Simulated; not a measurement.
Functionals compared on NH2 on the 1x1 (0001) surface of hexagonal WC (cut with top plane W), one in a 2x2 cell, started at the site 'over C at depth 1.4 Å', in the program (plane waves, PAW). The structure was relaxed with PBE; the other rows are single points on it, each with its references at the same level. Cutoff 420 eV (500 eV for r2SCAN).

Host crystal: hexagonal WC, a metal or without a clear band gap (PBE).

Slab: 31 atoms, 8.4 Å thick at the start under the adsorbate (thin: gaps and levels are the slab's own); k 6x6x1, smearing 0.1 eV, dipole-corrected; 12 atoms held, the rest relaxed; held to the start's symmetry, so lower structures may exist; no spin, no spin-orbit, no U, no dispersion correction. At the end it is bonded to 3 W. In PBE it is, or lies within 0.03 eV of, the lowest of the starts that converged. These notes are the PBE run's. Adsorption energies are against NH3(g) − ½ H2(g). A negative adsorption energy means that the adsorbate is more stable on the surface than in its reference.

```json
[
 {"functional": "PBE", "adsorption energy (eV)": "-0.92", "work function of the top face (eV)": "3.19", "change of the work function (eV)": "-1.70", "rough cost of the single point": "–"},
 {"functional": "RPBE", "adsorption energy (eV)": "?", "work function of the top face (eV)": "?", "change of the work function (eV)": "?", "rough cost of the single point": "very roughly 2.8 core-minutes"},
 {"functional": "r2SCAN", "adsorption energy (eV)": "-1.19", "work function of the top face (eV)": "3.20", "change of the work function (eV)": "-1.87", "rough cost of the single point": "roughly 6 core-minutes"}
]
```

Question: Complete the blanks.

Answer: 
- RPBE, adsorption energy (eV): -0.60
- RPBE, work function of the top face (eV): 3.08
- RPBE, change of the work function (eV): -1.69

The program is a first-principles code.
